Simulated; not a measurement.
Start of a relaxation of GaN-ML on ZnO-ML (with O/Zn of the lower layer towards Ga/N of the upper; ZnO-ML and GaN-ML a predicted or substrate-bound sheet, here free; layers strained to one cell):

```yaml
crystal:
  lattice:
    - [3.27111, 0.00000, 0.00000]
    - [-1.63556, 2.83287, 0.00000]
    - [0.00000, 0.00000, 21.35000]
  atoms:
    - { symbol: Zn, position: [0.33333, 0.66667, 0.42155] }
    - { symbol: O, position: [0.66667, 0.33333, 0.42155] }
    - { symbol: Ga, position: [0.66667, 0.33333, 0.57845] }
    - { symbol: N, position: [0.00000, 0.00000, 0.57845] }
```

These are PBE (plane waves to 420 eV, PAW) values and carry that method's errors. Scalar-relativistic, without spin–orbit coupling. Its k-point mesh 12×12×1, Fermi–Dirac width 0.01 eV. A dipole correction is on.

Without a dispersion term the force test is met over a range of spacings. Held fixed: the whole cell; free forces relaxed under 0.012 eV/Å.

Q: What does it relax into, and how much energy is released?

A: The energy falls by 0.019 eV, and the end has space group P3m1, which the start had and the run cannot lower; the largest move of an atom within the cell is 0.239 Å (Ga3).

```yaml
crystal:
  lattice:
    - [3.27111, 0.00000, 0.00000]
    - [-1.63556, 2.83287, 0.00000]
    - [0.00000, 0.00000, 21.35000]
  atoms:
    - { symbol: Zn, position: [0.33333, 0.66667, 0.43230] }
    - { symbol: O, position: [0.66667, 0.33333, 0.43138] }
    - { symbol: Ga, position: [0.66667, 0.33333, 0.56728] }
    - { symbol: N, position: [0.00000, 0.00000, 0.56905] }
```
